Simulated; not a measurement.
**Response to strain in CsPbBr3**

Start from CsPbBr3 in the cubic perovskite structure (space group Pm-3m, No. 221; a = 6.003 Å). Axes: x, y, z lie along the cube axes.

Strains are applied to the cell and any free atomic positions relax; under biaxial strain the out-of-plane vector relaxes too.

Level of theory: PBE, no spin-orbit coupling.

Candidates:
(a) biaxial strain −3.69 %, plane normal [001], relaxed out of plane
(b) biaxial strain +0.95 %, plane normal [110], relaxed out of plane
(c) biaxial strain +4.86 %, plane normal [001], relaxed out of plane

Problem. Order them by ratio −ε⊥/ε∥, highest first.

Solution. (b) biaxial strain +0.95 %, plane normal [110], relaxed out of plane (0.93), (a) biaxial strain −3.69 %, plane normal [001], relaxed out of plane (0.34), (c) biaxial strain +4.86 %, plane normal [001], relaxed out of plane (0.27)

Stability against distortions was not tested. Many cubic perovskites are stable only at high temperature; tilts and polar distortions were not tested. This is not the structure that CsPbBr3 has at room temperature and ambient pressure.
